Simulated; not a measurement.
**Pressure series in HfO2**

The reference is HfO₂ (space group Pca2_1, No. 29; a = 5.2941 Å, b = 5.0690 Å, c = 5.1014 Å).

Cell and atoms are relaxed at each pressure.

Method: PBE, scalar-relativistic without spin-orbit coupling.

| change | gap character | density |
|---|---|---|
| base | indirect, Γ → k = (0.200, 0.400, 0.400) in the run's primitive reciprocal basis | 10.21 g/cm³ |
| pressure −2 GPa | indirect, Γ → k = (0.200, 0.400, 0.400) in the run's primitive reciprocal basis | 10.10 g/cm³ |
| pressure −1 GPa | indirect, Γ → k = (0.200, 0.400, 0.400) in the run's primitive reciprocal basis | 10.16 g/cm³ |
| pressure 1.8 GPa | indirect, Γ → k = (0.200, 0.400, 0.400) in the run's primitive reciprocal basis | 10.30 g/cm³ |
| pressure 4.2 GPa | indirect, Γ → k = (0.200, 0.400, 0.400) in the run's primitive reciprocal basis | 10.42 g/cm³ |
| pressure 30 GPa | direct at Y | 11.56 g/cm³ |
| pressure 45 GPa | direct at X | 12.37 g/cm³ |
| pressure 60 GPa | direct at X | 12.84 g/cm³ |

With Hf present, leaving out spin-orbit coupling can change the band edges. Load acts through the strain it causes; cell and atoms are relaxed under it. Whether these cells are dynamically stable was not tested. Competing high-pressure phases were not computed. Along this pressure series the structure jumps between pressure 30 GPa and pressure 45 GPa; cells beyond that are another form of it. This is not the structure that HfO2 has at room temperature and ambient pressure. Labels are those of the standard path for the cell's own space group.
